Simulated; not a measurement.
Start of a relaxation of B20 RhSi (1 1 1) on silicon (1 1 1) (film strained to the substrate, faces as cut), prepared with a machine-learned potential:

```xyz
62
Lattice="6.6994 0.0000 -0.0103 -3.3497 5.8018 -0.0295 -0.8900 1.9114 27.4680" Properties=species:S:1:pos:R:3 pbc="T T T"
Si     6.3259     0.7792     0.9393
Si     3.0905     4.1295     0.7307
Si    -1.4871     5.6955     0.7438
Si     6.0404     1.5330     3.0962
Si     2.7235     3.5111     2.9945
Si    -0.6862     5.4199     2.9610
Si     4.9287     3.4969     3.8189
Si     1.5491     5.4172     3.8240
Si     1.5942     1.5679     3.8422
Si     4.9265     3.5235     6.1871
Si     1.5696     5.4507     6.1878
Si     1.5819     1.5876     6.2069
Si     3.8085     5.4577     6.9633
Si     3.8112     1.5958     6.9898
Si     0.4631     3.5231     6.9851
Si     3.8191     5.4580     9.3303
Si     3.8218     1.6084     9.3536
Si     0.4776     3.5315     9.3485
Si     6.0651     1.5978    10.1226
Si     2.7033     3.5320    10.1673
Si    -0.6376     5.4782    10.1039
Si     6.1151     1.5837    12.4784
Si     2.7152     3.5077    12.5808
Si    -0.5987     5.4855    12.4604
Si     5.0003     3.5426    13.1933
Si     1.6280     5.5034    13.2845
Si     1.6134     1.5149    13.4231
Si     5.2486     3.9576    15.4481
Si     2.2575     6.2072    15.4465
Si     1.4015     0.6218    15.7027
Si     1.3973     4.2196    18.3114
Si    -2.9201     5.9299    18.5317
Si     4.1284     3.0159    18.4262
Si    -0.2135     2.4595    16.8288
Rh     1.4481     6.5826    17.5905
Rh    -0.8851     4.8724    17.6272
Rh     2.0580     1.9592    17.5356
Rh     3.1971     4.4093    16.5752
Si     4.8902     2.2787    21.1518
Si     0.5112     4.0474    21.1145
Si    -2.4285     6.9235    21.1258
Si    -0.2465     6.4319    19.3991
Rh    -1.9035     4.6110    20.3414
Rh     2.4708     2.8549    20.3185
Rh     2.0937     5.7358    20.2604
Rh    -0.2217     2.4884    19.2707
Si    -1.7040     6.2304    23.9331
Si     3.9348     2.1980    23.7636
Si     0.8753     5.0645    23.8610
Si     3.2016     4.4726    22.2146
Rh     1.5878     2.6915    23.1533
Rh     2.6248     6.7466    22.9515
Rh    -1.0731     3.8588    23.0064
Rh    -0.1368     6.3985    21.9136
Si     1.4277     4.3770    26.5213
Si    -2.7404     5.9229    26.5016
Si     4.3154     3.0199    26.4023
Si    -0.0982     2.5540    24.9424
Rh     1.5840     6.6291    25.6145
Rh    -0.7694     4.8448    25.7192
Rh     2.0780     2.1022    26.1436
Rh     3.2456     4.4243    24.6782
```

Computed with PBE (plane waves to 420 eV, PAW). No spin–orbit coupling; the runs are not spin-polarised. Its k-point mesh 5×5×1, Fermi–Dirac width 0.05 eV.

Held fixed: cell quantities a, b, gamma; free forces relaxed under 0.04 eV/Å.

What does it relax into, and how much energy is released?

The energy falls by 3.546 eV, and the end has space group P1.

```xyz
62
Lattice="6.6986 -0.0015 0.1022 -3.3508 5.7996 0.1383 -0.4293 2.9694 27.0445" Properties=species:S:1:pos:R:3 pbc="T T T"
Si     6.6287     1.5106     0.8132
Si     3.1973     4.7227     0.8662
Si    -1.2197     5.9508     0.8383
Si     6.2157     2.0350     3.0787
Si     2.8457     4.0124     3.0893
Si    -0.5301     5.9056     3.0978
Si     5.0610     3.9464     3.9126
Si     1.7039     5.8987     3.9268
Si     1.7284     2.0316     3.7978
Si     5.0355     3.8607     6.2813
Si     1.6594     5.8211     6.2946
Si     1.6973     1.9632     6.1678
Si     3.9018     5.7895     7.0808
Si     3.9022     1.9220     7.0209
Si     0.5529     3.8561     7.0031
Si     3.8666     5.7117     9.4568
Si     3.8673     1.8434     9.3875
Si     0.5183     3.7769     9.3626
Si     6.1011     1.8171    10.1796
Si     2.7323     3.7642    10.1900
Si    -0.6189     5.6726    10.1983
Si     6.0670     1.7330    12.5469
Si     2.6964     3.6884    12.5580
Si    -0.6623     5.5924    12.5652
Si     4.9090     3.6222    13.3751
Si     1.5568     5.6005    13.3860
Si     1.5987     1.7133    13.2581
Si     4.6463     3.4127    15.7135
Si     1.4805     5.7638    15.7413
Si     1.7604     1.5329    15.6043
Si     1.9911     5.1452    18.2631
Si    -2.3775     7.0311    18.2532
Si     4.7896     4.0678    18.2724
Si     0.3873     3.5348    16.3360
Rh     2.0443     7.5236    17.4090
Rh    -0.3458     5.8482    17.3118
Rh     2.7591     2.9646    17.2766
Rh     3.7316     5.4792    16.4624
Si     5.3346     3.1359    20.9318
Si     0.9213     4.9651    20.9233
Si    -1.9871     7.8736    20.9732
Si     0.3333     7.3155    19.2444
Rh    -1.3477     5.5803    20.0571
Rh     3.0235     3.7848    20.0733
Rh     2.6333     6.6974    20.1606
Rh     0.3401     3.4568    18.9328
Si    -1.4190     6.9156    23.6547
Si     4.2381     2.9540    23.6133
Si     1.3266     5.8374    23.6617
Si     3.6414     5.2911    21.9731
Rh     1.9648     3.5268    22.7637
Rh     2.9533     7.5684    22.9115
Rh    -0.7384     4.6917    22.7581
Rh     0.2926     7.2299    21.7915
Si     1.7542     4.9952    26.2961
Si    -2.3456     6.8000    26.2938
Si     4.6149     3.6523    26.3068
Si     0.2517     3.2679    24.6019
Rh     2.0161     7.3313    25.6546
Rh    -0.4590     5.4535    25.5538
Rh     2.5072     2.7305    25.5101
Rh     3.6019     5.2078    24.5044
```
